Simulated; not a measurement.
Base system: Pt in the fcc (Cu type) structure (space group Fm-3m, No. 225; a = 3.972 Å; relaxed with 0.1 eV smearing). Axes: x, y, z lie along the cube axes.

Method: PBE (PAW; 420 eV plane waves; scalar-relativistic without spin-orbit coupling), earlier PAW set.

Base values:

The pressure is 0.0 GPa.

Modification: biaxial strain −2.48 %, plane normal [111], relaxed out of plane (Cartesian); in-plane vectors clamped, the third vector and the atoms free.

### Question
What happens to the pressure?

### Answer
The pressure (mean of the normal stresses, compression positive) goes from zero to 6.2 GPa.

### Question
Predict the new energy relative to the base.

### Answer
The energy increases by 21 meV/atom.

Whether these cells are dynamically stable was not tested. All final runs are without spin polarisation.
